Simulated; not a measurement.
# A computed series for Sr3SbN: pressure series

Start from Sr$_{3}$SbN in the anti-perovskite structure (space group Pm-3m, No. 221; a = 5.2070 Å; a cell from a computed database, its experimental status unchecked).

Cell and atoms are relaxed at each pressure.

Level of theory: PBE, no SOC, earlier PAW set.

Computed cases, in order: pressure −2 GPa; pressure −1 GPa; 0 GPa (base); pressure 0.9 GPa; pressure 2.1 GPa; pressure 4.5 GPa; pressure 9 GPa; pressure 15 GPa; pressure 22.5 GPa; pressure 30 GPa.

Task: Between which two neighbouring cases does the band gap open or close?

Result: Between pressure 4.5 GPa (0.12 eV) and pressure 9 GPa (zero). The whole series: pressure −2 GPa: 0.37 eV; pressure −1 GPa: 0.33 eV; 0 GPa (base): 0.29 eV; pressure 0.9 GPa: 0.25 eV; pressure 2.1 GPa: 0.21 eV; pressure 4.5 GPa: 0.12 eV; pressure 9 GPa: zero; pressure 15 GPa: zero; pressure 22.5 GPa: zero; pressure 30 GPa: zero.

A case with no gap was solved on a k-mesh chosen for an insulator, which is coarse for it. With Sb present, leaving out spin-orbit coupling can change the band edges. Load acts through the strain it causes; cell and atoms are relaxed under it. Whether these cells are dynamically stable was not tested. No other phases were tried under pressure. The final runs are not spin-polarised. A zero or small gap of Sr3SbN can be the functional's error rather than a property of the material.
